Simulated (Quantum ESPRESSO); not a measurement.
Quantum ESPRESSO run on PtAl2 (P1, 3 atoms in the cell): self-consistent single point.

Level of theory: PBE, PSlibrary ultrasoft (PBE) pseudopotentials (plane waves; Quantum ESPRESSO).

The change in words: atoms moved at random. Reference geometry:
```
PtAl2
1.0
   -2.97628     0.00000     2.97628
    0.00000     2.97628     2.97628
   -2.97628     2.97628     0.00000
Al Pt
2 1
Direct
  0.25000   0.25000   0.25000
  0.75000   0.75000   0.75000
  0.00000   0.00000   0.00000
```

Reference input (self-consistent single point, DFT, PBE, plane waves, PSlibrary ultrasoft (PBE) pseudopotentials): ecutwfc = 45 Ry; ecutrho = 450 Ry; occupations = smearing; smearing = fermi-dirac; degauss = 0.0073499 Ry; potentials = {Al: Al.pbe-n-rrkjus_psl.1.0.0.UPF, Pt: Pt.pbe-n-rrkjus_psl.1.0.0.UPF}; K_POINTS = automatic 7 7 7 0 0 0; conv_thr = 1e-10 Ry. This run's input differs from it in these lines:

```diff
@@ -9,4 +9,3 @@
 &system
- ibrav = 2,
- celldm(1) = 11.2486930226,
+ ibrav = 0,
  nat = 3,
@@ -25,6 +24,10 @@
 Pt   195.0840  Pt.pbe-n-rrkjus_psl.1.0.0.UPF
+CELL_PARAMETERS angstrom
+   0.0000000000     2.9762760000     2.9762760000
+   2.9762760000     0.0000000000     2.9762760000
+   2.9762760000     2.9762760000     0.0000000000
 ATOMIC_POSITIONS crystal
-Al    0.2500000000    0.2500000000    0.2500000000
-Al    0.7500000000    0.7500000000    0.7500000000
-Pt    0.0000000000    0.0000000000    0.0000000000
+Al    0.2456550000    0.2609310000    0.2508800000
+Al    0.7495460000    0.7655440000    0.7438200000
+Pt    0.0047990000   -0.0264760000    0.0053000000
 K_POINTS automatic
```

Log, with long lists cut:

```
     Self-consistent Calculation

     iteration #  1     ecut=    45.00 Ry     beta= 0.70

     Threshold (ethr) on eigenvalues was too large:
     Diagonalizing with lowered threshold

     total energy              =     -75.57590602 Ry
     estimated scf accuracy    <       0.13057492 Ry

     iteration #  2     ecut=    45.00 Ry     beta= 0.70

     total energy              =     -75.59160008 Ry
     estimated scf accuracy    <       0.15844107 Ry

     iteration #  3     ecut=    45.00 Ry     beta= 0.70

     total energy              =     -75.62317468 Ry
     estimated scf accuracy    <       0.00165856 Ry

   [... 10 blocks of this kind left out ...]

     iteration # 14     ecut=    45.00 Ry     beta= 0.70

     total energy              =     -75.62433764 Ry
     estimated scf accuracy    <          1.7E-10 Ry

     iteration # 15     ecut=    45.00 Ry     beta= 0.70
     End of self-consistent calculation

     Number of k-points >= 100: set verbosity='high' to print the bands.

     the Fermi energy is     9.4397 ev

!    total energy              =     -75.62433764 Ry
     estimated scf accuracy    <          9.4E-12 Ry
     smearing contrib. (-TS)   =      -0.00348599 Ry
     internal energy E=F+TS    =     -75.62085165 Ry

     convergence has been achieved in  15 iterations

     Forces acting on atoms (cartesian axes, Ry/au):

     atom    1 type  1   force =    -0.01881904    0.01126563   -0.01464056
     atom    2 type  1   force =    -0.01132107    0.00301773   -0.01710279
     atom    3 type  2   force =     0.03014010   -0.01428335    0.03174334

     Total force =     0.056967     Total SCF correction =     0.000000

          total   stress  (Ry/bohr**3)                   (kbar)     P=        8.49
   0.00005213   0.00001252   0.00004459            7.67        1.84        6.56
   0.00001252   0.00006926  -0.00004037            1.84       10.19       -5.94
   0.00004459  -0.00004037   0.00005172            6.56       -5.94        7.61

   JOB DONE.
```

The run converged in 15 iterations. Against the reference run the free energy goes up by 28.0 meV/atom, the pressure goes from -0.15 to 0.85 GPa and the largest force goes from 0.000 to 1.184 eV/Å.

The starting cell has typed, rounded lattice constants, without a prior relaxation at this level. Its lattice was rescaled by a random factor within 2.5 % of one. For this run, on top of that: atoms moved at random. Spin polarisation is off. Forces in this geometry exceed 1 eV/Å.

Cost on one core of a shared machine: roughly 3 min.
